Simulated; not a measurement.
An input (r2SCAN+rVV10, no spin-orbit coupling):

Input:
```yaml
crystal:
  lattice:
    - [4.5599181905, 0, 0]
    - [-2.2799590953, 3.9490049922, 0]
    - [0, 0, 7.0539112614]
  atoms:
    - { symbol: Pb, position: [0, 0, 0] }
    - { symbol: I, position: [0.3333333333, 0.6666666667, 0.2667153113] }
    - { symbol: I, position: [0.6666666667, 0.3333333333, 0.7332846887] }
basis: { ecutwfc: 500, ecutrho_ratio: 4, xc_grid: 4, fft_grid_basis: typed }
kpoints: { mp_grid: { grid: [15, 15, 9] } }
hamiltonian:
  xc: r2scan
  dispersion: rvv10
  pseudopotentials: { kind: paw }
total_charge: 0.127021
scf: { occupations: { method: fermi_dirac, width: 0.0259 }, convergence: { dr2_threshold: 0.0000000003 } }
relax: { f_tol: 0.005, max_steps: 30 }
output: { forces: true, stress: true }
checkpoint: { write: state.ck, write_every: 1000 }
```

**Question.** Which symmetry and how many k-points will the program report, and about how many plane waves at Γ?

**Answer.** Space group P-3m1 (ITA 164) with 12 operations, k-points 211 of 2025, and 3235 plane waves at Γ.

Carriers are added with a uniform compensating background; total energy and stress of such cells depend on the potential's zero and are not compared; many-body gap narrowing is missing at this level. Whether these cells are dynamically stable was not tested. The cell was made from PbI2 in the CdI2 type structure (space group P-3m1, No. 164) by this change: holes 1.0×10^21 cm⁻³.
